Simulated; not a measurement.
HfSi (model structure, from the CsCl type, Pm-3m, No. 221): properties by level of theory

| level (code) | lattice parameter a (Å) | formation enthalpy (eV/atom) |
|---|---|---|
| PBE | 3.290 | [?] |
| PBEsol | 3.252 | -0.322 |
| PBE-D3(BJ) | 3.252 | -0.321 |
| r²SCAN | 3.275 | [?] |

Question: Fill in the missing entries.

Answer: 
- PBE, formation enthalpy (eV/atom): -0.243
- r²SCAN, formation enthalpy (eV/atom): -0.195

The program's density-functional and Hartree–Fock values are scalar-relativistic unless marked +SOC, with PAW data made under PBE.

A model structure was made by putting elements into a prototype or built by hand; it is no filed structure, need not be a known phase, and can be a saddle point held by its symmetry.
